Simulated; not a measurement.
# MoS2 under a change: x(Te) = 0.25, 12 atoms, Pmn2_1

Start from MoS2 in the 2H-MoS2 type structure (space group P6_3/mmc, No. 194; a = 3.1494 Å, c = 12.0903 Å; layered, stacked along the Cartesian z axis).

The other end (x = 1) is MoTe₂ (space group P6_3/mmc, No. 194; layered, stacked along the Cartesian z axis): 24.17 Å³/atom, gap 0.60 eV.

It is then changed as follows: Te replaces 25.0 % of the S, ordered in a cell of 12 atoms (starting symmetry Pmn2_1) and fully relaxed.

Level of theory: PBE-D3(BJ) (plane waves to 420 eV, PAW, spin-orbit coupling left out). k-mesh 10×6×3 (Γ-centred); smearing 0.05 eV (Fermi–Dirac), for the changed cell.

- Density: 6.04 g/cm³ (base 5.12 g/cm³)
- Shortest interatomic distance: 2.394 Å (base 2.400 Å)
- Band gap: 0.59 eV (base 0.78 eV)
- Gap character (in this cell's own zone, which can be folded): indirect, Γ → Γ–X (75 % along)
- Valence-band top at Γ (three highest levels, from the VBM): 0.00, -0.61, -0.66 eV (base 0.00, -1.11, -1.28 eV)
- Mixing energy: +16 meV/atom
- Deviation of the volume from the linear (Vegard-type) interpolation: +0.1 %
- Bowing parameter b of this ordering, from Eg = [1−x] Eg[0] + x Eg[1] − b x [1−x]: 0.8 eV
- Mean first-shell distances: S–Mo 2.405 Å (end compound 2.400 Å), Te–Mo 2.710 Å (end compound 2.716 Å)

These are small ordered cells, not random alloys; other orderings at the same x differ. With Te present, leaving out spin-orbit coupling can change the band edges. Whether these cells are dynamically stable was not tested. The D3 term's C6 switches between coordination references near this geometry, which can add small steps to energies. k-point labels follow each cell's own Brillouin zone.

The program is a code for electronic structure.
